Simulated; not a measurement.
Start from IrO₂ in the rutile structure (space group P4_2/mnm, No. 136; a = 4.4877 Å, c = 3.1615 Å). Axes: x, y, z lie along a, b, c of the conventional cell.

Computed with Kohn–Sham DFT with the r2SCAN functional, run with PAW and 500 eV plane waves, no SOC.

For the base:

```
Quantity                        Result
-----------------------------  -------
Shortest interatomic distance  1.958 Å
```

The change: uniaxial stress, 8 GPa compression along z, with the cell and atoms free to relax against it.

Task: What happens to the energy relative to the base and shortest interatomic distance?

Result: The energy increases by 4.2 meV/atom; the shortest interatomic distance is nearly the same (1.958 Å against 1.959 Å).

Without a gap, meshes like the base's 11×11×15 leave anisotropic stresses uncertain by several tenths of a GPa, and small strain energies with them. Load acts through the strain it causes; cell and atoms are relaxed under it. Stability under load was not tested beyond the relaxation. No Hubbard U is applied, and correlation can decide whether such a compound is a metal. The final runs are not spin-polarised.
